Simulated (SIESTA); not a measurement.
A short convergence ladder for Te2Mo (P3m1, 3 atoms in the cell)

```xyz
3
Lattice="3.5495 0.0000 0.0000 -1.7748 3.0740 0.0000 0.0000 0.0000 17.4715" Properties=species:S:1:pos:R:3 pbc="T T T"
Te     0.0000     2.0493    15.7370
Te     0.0000     2.0493     1.7845
Mo     0.0000     0.0000     0.0000
```

Base method: LDA PW92, numerical atomic orbitals TZP, PseudoDojo LDA standard norm-conserving potentials (rewritten from UPF to PSML) run with SIESTA.

Base settings: XC.functional = LDA; XC.authors = PW92; potentials = PseudoDojo LDA standard; PAO.BasisSize = TZP; PAO.EnergyShift = 0.01 Ry; MeshCutoff = 300 Ry; kgrid.MonkhorstPack = 3 3 1; OccupationFunction = FD; ElectronicTemperature = 0.02 eV; MaxSCFIterations = 150.

**The setting basis size**

Level: DFT, LDA PW92, numerical atomic orbitals TZDP, PseudoDojo LDA standard norm-conserving potentials (rewritten from UPF to PSML).

Moved along: PAO.BasisSize.

The cell holds a single layer with vacuum along c. The pressure is averaged over the whole cell, vacuum included, so it depends on the vacuum's thickness and is not that of a bulk crystal.

The second cell is the first with its lattice scaled by 0.98, vacuum included.

The mesh stays at the base's, so the ladder's end is converged at best in this setting alone.

The sets are ordered by size and need not be nested.

Only quantities that move along the ladder and can be compared are tabulated; the gap is left out on so coarse a mesh.

| basis (functions) | energy of the compressed cell less the first (meV/atom) | pressure (GPa) | largest difference of a force vector from the last step's (eV/Å) |
|---|---|---|---|
| SZ (28) | 55.23 | 0.77 | 0.822 |
| SZP (41) | 28.09 | -0.21 | 0.328 |
| DZ (42) | -13.20 | -1.88 | 0.236 |
| DZP (55) | 21.88 | -0.44 | 0.129 |
| TZP (69) | 13.15 | -0.72 | 0.019 |
| TZDP (82) | 17.75 | -0.54 | 0.000 |

Coarsest basis (functions) that holds the energy of the compressed cell less the first within 2 meV/atom: not settled: the last two steps still differ by 4.6 meV/atom, over half the tolerance, so the ladder does not show it.

Coarsest basis (functions) that holds the pressure within 0.5 GPa of the last step, with all finer ones: DZP (55); the step before is off by 1.3 GPa.

Coarsest basis (functions) that holds the forces within 0.01 eV/Å: not settled: the last two steps still differ by 0.019 eV/Å, over half the tolerance, so the ladder does not show it.

On the base run: the starting cell comes from a database of computed structures (which also holds hypothetical and non-ambient phases and stackings), without a prior relaxation at this level. Its lattice was rescaled by up to half a per cent. One atom was moved a little off its site on purpose. Values carry the incompleteness of an atom-centred basis.
